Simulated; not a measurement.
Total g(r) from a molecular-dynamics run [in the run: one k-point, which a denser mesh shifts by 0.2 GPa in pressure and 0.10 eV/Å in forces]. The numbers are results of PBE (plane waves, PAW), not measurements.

```
r (Å) | g(r)
     1.02 |  0.00
     1.14 |  0.00
     1.26 |  0.00
     1.38 |  0.00
     1.50 |  0.00
     1.62 |  0.00
     1.74 |  0.00
     1.86 |  0.00
     1.98 |  0.00
     2.10 |  0.00
     2.22 |  0.01
     2.34 | ## 0.17
     2.46 | ############# 0.88
     2.58 | ########################## 1.77
     2.70 | ############################## 2.02
     2.82 | ############################# 1.97
     2.94 | ######################### 1.68
     3.06 | #################### 1.36
     3.18 | ################# 1.18
     3.30 | ################ 1.10
     3.42 | ############### 1.03
     3.54 | ############### 1.01
     3.66 | ############## 0.95
     3.78 | ############## 0.94
     3.90 | ############# 0.89
     4.02 | ############## 0.93
     4.14 | ############## 0.96
     4.26 | ############## 0.97
     4.38 | ############# 0.90
     4.50 | ############## 0.92
     4.62 | ############## 0.94
     4.74 | ############## 0.96
     4.86 | ############# 0.88
     4.98 | ############## 0.93
     5.10 | ############## 0.91
     5.22 | ############## 0.94
     5.34 | ############### 0.99
     5.46 | ############### 1.04
     5.58 | ############### 1.02
     5.70 | ################ 1.06
```

Task: Which system gave this curve?
(A) LiF (rock salt), crystal, 1025 K
(B) SnGe15, liquid, 1001 K (no melting point cited, so perhaps supercooled)
(C) GaP (zinc blende), crystal, 1313 K (so hot that an open crystal may lose its volatile element)
(D) In (body-centred tetragonal), crystal, 302 K, 3.9 GPa

Result: B, SnGe15, liquid, 1001 K (no melting point cited, so perhaps supercooled)
